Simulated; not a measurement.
For a MoS2 polytype with Mo atoms stacked above Mo (P6₃/mmc, No. 194; start mp-1018809), not molybdenite's 2H stacking with Mo above S, PBE (plane waves, PAW) gives:

| Quantity | Result |
|---|---|
| lattice parameter a | 3.185 Å |
| lattice parameter c | 15.001 Å |

**Question.** What does PBE-D4 (PAW) give for the same quantities?

**Answer.** 
- lattice constant a: 3.159 Å (drops by 0.8 %)
- lattice parameter c: 12.212 Å (falls by 19 %)

Changes are worked out from the printed values.

Unless a cell is named, each level is at its own relaxed cell (PBE 21.96, PBE-D4 17.59 Å³/atom).

Caveats: PBE without dispersion hardly binds the layers, so its c is only loosely determined; the relaxation could not lower the start's symmetry, so the cell can be a saddle point above a distorted one (PBE, PBE-D4). The program's density-functional and Hartree–Fock values are scalar-relativistic unless marked +SOC, with PAW data made under PBE.

A start named mp-… is a Materials Project structure, which can be a computed phase never made.
